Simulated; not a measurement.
**Effect of x(Bi) = 0.75, 4 atoms, C2/m on Rh**

Start from Rh in the fcc (Cu type) structure (space group Fm-3m, No. 225; a = 3.780 Å).

The other end (x = 1) is Bi in the fcc (Cu type) structure (space group Fm-3m, No. 225; a hypothetical phase, not in the database extracts checked): 30.19 Å³/atom, gap zero; bismuth is rhombohedral at ambient conditions, so the mixing energy below is not a formation energy from the stable elements.

Modification: Bi replaces 75.0 % of the Rh, ordered in a cell of 4 atoms (starting symmetry C2/m) and fully relaxed.

Level of theory: PBEsol (plane waves to 420 eV, PAW, no SOC). Γ-centred 17×17×17 mesh, Fermi–Dirac width 0.05 eV, for the changed cell.

```csv
quantity,base,changed,shift
volume per atom,13.50 Å³,25.92 Å³,+12.413 Å³
density,12.66 g/cm³,11.69 g/cm³,-0.964 g/cm³
space group,Fm-3m (No. 225),Immm (No. 71),–
shortest interatomic distance,2.673 Å,2.811 Å,+0.138 Å
band gap,zero,zero,–
mixing energy (to 0.01 eV only: unlike meshes or grids) (against an end that may be hypothetical),–,-0.11 eV/atom,–
deviation of the volume from the linear (Vegard-type) interpolation,–,-0.4 %,–
```

Each cell is one ordered arrangement of few atoms, which overstates ordering effects compared with a random alloy. No phonon test of stability was made. All final runs are without spin polarisation. The changed cell is a hypothetical ordering of Bi3Rh, not the known compound's Pnma structure. It has a high density of states at the Fermi level and may be magnetic at this level. Under x(Bi) = 0.75, 4 atoms, C2/m the cell changed shape so far that it is another structure.

The program is a quantum-chemistry and plane-wave code.
